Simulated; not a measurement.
System: antifluorite Li2Te. Method: r²SCAN-D4 (PAW).

Input file:

Input:
```yaml
crystal:
  lattice:
    - [0.0, 3.2215044984, 3.2215044984]
    - [3.2215044984, 0.0, 3.2215044984]
    - [3.2215044984, 3.2215044984, 0.0]
  atoms:
    - { symbol: Li, position: [0.25, 0.25, 0.25] }
    - { symbol: Li, position: [0.75, 0.75, 0.75] }
    - { symbol: Te, position: [0.0, 0.0, 0.0] }
basis:
  ecutwfc: 560
  ecutrho_ratio: 4
  xc_grid: 3
kpoints:
  mp_grid: { grid: [10, 10, 10] }
hamiltonian:
  xc: r2scan
  dispersion: d4
  pseudopotentials: { kind: paw }
scf:
  occupations: { method: fermi_dirac, width: 0.01 }
  convergence: { dr2_threshold: 0.0000000003 }
output:
  forces: true
  stress: true
  eigenvalues: true
```

From the output:

```
Crystal: 3 atoms, lattice volume = 66.866 Å³
Basis set: ecut = 560 eV, 1989 PW (Γ), exchange–correlation on 108×108×108 points (27 copies of the dense FFT grid, shifted against one another)
Bands: 15, of which v1, the nominal top of the filled ones, is band 11 counted from 1 (10 counted from 0)
Symmetry: 48 space group operations
Space group: Fm-3m (ITA 225), of the structure as read, at distance tolerance 4.1e-5 Å
k-points: 47 of 1000
Functional: x = r2scan, c = r2scan; τ floored in thin density (d = 2e-4 eV/Å³)
SCF iter   1: F=—  HF=-7408.771298 eV  |F-HF|=—  |Δ(HF+E_count)|=         —  Δρ=2.20e-3  dr2=2.05e-3  dr2_τ=2.20e-3
SCF iter   2: F=—  HF=-7408.822970 eV  |F-HF|=—  |Δ(HF+E_count)|=   5.17e-2  Δρ=1.29e-3  dr2=9.17e-4  dr2_τ=2.04e-5
  ...
SCF iter   6: F=—  HF=-7408.823603 eV  |F-HF|=—  |Δ(HF+E_count)|=   2.06e-6  Δρ=3.18e-6  dr2=3.46e-9  dr2_τ=2.25e-10
SCF iter   7: F=-7408.823603 eV  HF=-7408.823603 eV  |F-HF|=3.64e-12  |Δ(HF+E_count)|=   1.52e-8  Δρ=2.16e-7  dr2=2.27e-11  dr2_τ=2.67e-12
SCF 1 converged in 7 iterations: F = -7408.823603 eV  dr2 = 2.27e-11
SCF converged after 7 iterations
Free energy (F): -7408.823603 eV
Internal energy: -7408.823603 eV  (E = F + TS)
E sigma→0 (E₀):  -7408.823603 eV
Fermi energy:    5.258781 eV
--- Forces (eV/Å), atoms counted from 1 ---
  atom   1  Li     0.00000000    -0.00000000     0.00000000
  atom   2  Li    -0.00000000    -0.00000000    -0.00000000
  atom   3  Te    -0.00000000     0.00000000     0.00000000
--- Stress (GPa, compression-positive) ---
        0.578713       0.000000      -0.000000
        0.000000       0.578713       0.000000
       -0.000000       0.000000       0.578713
  P = ⅓ Tr σ = 0.5787 GPa (5.787 kbar)
```

The cell is one volume of an energy–volume scan, off the minimum.

The PAW data were made under PBE.

It cost roughly 5 core-seconds of CPU time.

The program is a first-principles code.
